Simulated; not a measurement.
A set of cells, compared by their density of states at the Fermi level.

Cell A: W (bcc, Im-3m), 1 atom in the cell; spin state with r2SCAN: run without spin, k-point mesh 26×26×26 on the run's own vectors.
```
W
1.0
   -1.58437     1.58437     1.58437
    1.58437    -1.58437     1.58437
    1.58437     1.58437    -1.58437
W
1
Direct
  0.00000   0.00000   0.00000
```

Cell B: W (Pm-3n), 8 atoms in the cell; this is a cell from a database of computed structures that this text hasn't matched to a measured one; spin state with r2SCAN: run without spin, k-point mesh 10×10×10 on the run's own vectors.
```
CELL_PARAMETERS angstrom
      5.05398     0.00000     0.00000
      0.00000     5.05398     0.00000
      0.00000     0.00000     5.05398
ATOMIC_POSITIONS crystal
  W  0.25000 0.00000 0.50000
  W  0.75000 0.00000 0.50000
  W  0.50000 0.75000 0.00000
  W  0.50000 0.25000 0.00000
  W  0.00000 0.50000 0.75000
  W  0.00000 0.50000 0.25000
  W  0.00000 0.00000 0.00000
  W  0.50000 0.50000 0.50000
```

Plane-wave PAW calculations with the program, its default PAW set, cutoff 500 eV. The structures are at rest with r2SCAN. Neutral cells; Fermi-Dirac smearing of at most 0.10 eV in the solids, energies taken to zero width. No structure search was made; lower ones may exist. The runs are scalar-relativistic, without spin-orbit coupling. A dispersion term ran beside these levels; it doesn't touch the electrons. Both spins, broadened by a Gaussian of 0.2 eV on the run's mesh.

Problem. Predict the density of states at the Fermi level (states/eV per atom) of each cell with r2SCAN.

Solution. 
```csv
system,r2SCAN
A,0.41
B,0.30
```

With r2SCAN the value of A exceeds that of B by 0.11 states/eV per atom.
